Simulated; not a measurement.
Take CdSiP₂ in the chalcopyrite structure (space group I-42d, No. 122) as the base.

```cif
data_Cd4P8Si4
_chemical_formula_sum 'Cd4 Si4 P8'
_space_group_name_H-M_alt 'I-42d'
_space_group_IT_number 122
_space_group_name_Hall 'I -4 2bw'
_cell_length_a 5.64411
_cell_length_b 5.64411
_cell_length_c 10.49995
_cell_angle_alpha 90.000
_cell_angle_beta 90.000
_cell_angle_gamma 90.000
loop_
_atom_site_label
_atom_site_type_symbol
_atom_site_symmetry_multiplicity
_atom_site_Wyckoff_symbol
_atom_site_fract_x
_atom_site_fract_y
_atom_site_fract_z
_atom_site_occupancy
Cd1 Cd 4 a 0.00000 0.00000 0.00000 1
Si1 Si 4 b 0.00000 0.00000 0.50000 1
P1 P 8 d 0.25000 0.20732 0.37500 1
```
(The calculation used a cell of 8 atoms; values per cell refer to that cell.)

Levels (PAW): PBEsol (420 eV, spin-orbit coupling left out); r2SCAN (500 eV, scalar-relativistic without spin-orbit coupling).

Its gap is 1.24 eV with PBEsol and 1.59 eV with r2SCAN.

Now apply this change: a hydrostatic pressure of 2.1 GPa.

With PBEsol the gap becomes 1.18 eV.

Problem. If the r2SCAN correction stayed the same, what would the r2SCAN gap be, and what does the r2SCAN run give?

Solution. A rigid correction of +0.35 eV gives 1.53 eV. The r2SCAN run gives 1.53 eV, so the two effects roughly add.

Single points use the geometry relaxed with PBEsol. Load acts through the strain it causes; cell and atoms are relaxed under it. Whether these cells are dynamically stable was not tested.
